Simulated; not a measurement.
Bond-angle distributions (per cent of the angles at each element, bins of 10°) of a relaxed model of amorphous silicon (Si₇₂) at 2.34 g/cm³. These are PBE, scalar-relativistic without spin-orbit coupling (plane waves to 420 eV, PAW) values and carry that method's errors.

A CHGNet melt-quench gave the starting glass, which DFT then relaxed. The hot cell started wider than the set density and was brought back towards it in steps. It is the lowest in DFT energy of 2 quenches. It is a model cell: composition and starting density were chosen by hand, and all elements were melted together. No dispersion term was used. A short ab initio anneal came between quench and relaxation. Its density started from a set value of 2.34 and ended at 2.34 g/cm³. The quench (nominally 58 K/ps over its main leg) was far faster than any real one, so the model tends to hold more defects than a real film. One small periodic cell is one sample of the glass; other quenches scatter about these values. The volume was held where the preparation left it, at a PBE pressure of 1.2 GPa. Stress components on the final sampling reach 2.0 GPa. On a 2×2×2 Γ-centred mesh force components of up to 0.18 eV/Å stay, since the relaxation ran on one k-point at (1/4, 1/4, 1/4).

Cut-offs for bonds: Si-Si 2.72 Å.

```json
[
 {"angle (°)": "50-60", "at Si": "1"},
 {"angle (°)": "60-70", "at Si": "2"},
 {"angle (°)": "70-80", "at Si": "2"},
 {"angle (°)": "80-90", "at Si": "7"},
 {"angle (°)": "90-100", "at Si": "19"},
 {"angle (°)": "100-110", "at Si": "26"},
 {"angle (°)": "110-120", "at Si": "20"},
 {"angle (°)": "120-130", "at Si": "16"},
 {"angle (°)": "130-140", "at Si": "3"},
 {"angle (°)": "140-150", "at Si": "3"},
 {"angle (°)": "150-160", "at Si": "1"},
 {"angle (°)": "160-170", "at Si": "0"},
 {"angle (°)": "170-180", "at Si": "0"}
]
```

They go with these counts of neighbours within the cut-offs, cation contacts included: Si mean 4.1, most often 4.
